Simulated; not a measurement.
## SnS with two functionals, biaxial strain −1.29 %, plane normal [001], relaxed out of plane

Take SnS in the rock salt structure (space group Fm-3m, No. 225; a = 5.8487 Å; a model cell) as the base. Axes: x, y, z lie along the cube axes.

(Cell as relaxed with PBE.)

Levels (PAW): PBE (420 eV, spin-orbit coupling left out); PBEsol (420 eV, spin-orbit coupling left out).

Each level relaxes its own structure.

```csv
base,PBE,PBEsol
volume per atom,25.01 Å³,23.69 Å³
lattice parameter a,5.849 Å,5.744 Å
```

It is then changed as follows: compressive biaxial strain of 1.29 % in the plane normal to [001], as in epitaxy on a mismatched substrate; the out-of-plane cell vector and the atoms relax.

| quantity | PBE | PBEsol |
|---|---|---|
| pressure (mean of the normal stresses, compression positive) | 1.3 GPa | ___ |
| energy relative to the base (free energy F) | +3.9 meV/atom | ___ |
| shortest interatomic distance | 2.887 Å | ___ |

Problem. Predict the PBEsol column.

Solution. 
- pressure (mean of the normal stresses, compression positive), PBEsol: 1.5 GPa
- energy relative to the base (free energy F), PBEsol: +4.2 meV/atom
- shortest interatomic distance, PBEsol: 2.835 Å

PBE's pressure lies 0.2 GPa below PBEsol's; PBE's energy relative to the base lies 0.3 meV/atom below PBEsol's; PBE's shortest interatomic distance lies 0.052 Å above PBEsol's (1.8 %). Neither level is exact; PBEsol is the comparison here, not a measurement.

No phonon test of stability was made. The base started in P3_121 and relaxed to Fm-3m at this level. The final runs are not spin-polarised.
